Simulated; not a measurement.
## Response to strain in Ru

Take Ru in the hcp (Mg type) structure (space group P6_3/mmc, No. 194; a = 2.722 Å, c = 4.294 Å; relaxed with 0.1 eV smearing) as the base. Axes: x lies along a and z along c of the hexagonal cell.

Strains are applied to the cell and any free atomic positions relax.

Method: PBE, PAW, 420 eV (no spin-orbit coupling).

Candidates:
(a) uniaxial strain ε_xx = −3.00 %
(b) uniaxial strain ε_xx = −2.00 %
(c) uniaxial strain ε_xx = +3.00 %

Notes on the quantities. energy relative to the base: free energy F.

### Question
Order them by energy relative to the base, highest first.

### Answer
(a) uniaxial strain ε_xx = −3.00 % (+24 meV/atom), (c) uniaxial strain ε_xx = +3.00 % (+20 meV/atom), (b) uniaxial strain ε_xx = −2.00 % (+10 meV/atom)

No phonon test of stability was made. All final runs are without spin polarisation.
